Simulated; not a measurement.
Surface energy of the (320) surface of beta tin in its 1x1 cell, outermost plane spacing 0.82 Å in the ideal cut, worked from total energies, which count from the potentials' own zero.

Computed with PBE (plane waves to 420 eV, PAW).

Slab: 26 atoms, 9.9 Å thick at the start (thin: gaps and levels are the slab's own); k 12x2x1, smearing 0.1 eV, dipole-corrected; all atoms relaxed; start symmetry kept, larger cells not searched; no spin, no spin-orbit, no U.

| quantity | value |
|---|---|
| slab, Sn26 | -156624.9503 eV |
| bulk cell, Sn2, on the slab's in-plane mesh | -12048.3443 eV |
| area of one face | 69.037 Å² |

Task: What surface energy follows, as the mean over the slab's two faces?

Result: the slab holds N = 13 bulk cells, so E(slab) − N·E(bulk) = 3.525 eV. Divided by 2A = 138.07 Å² this is 25.5 meV/Å², and with 1 eV/Å² = 16.02 J/m², γ = 0.41 J/m².
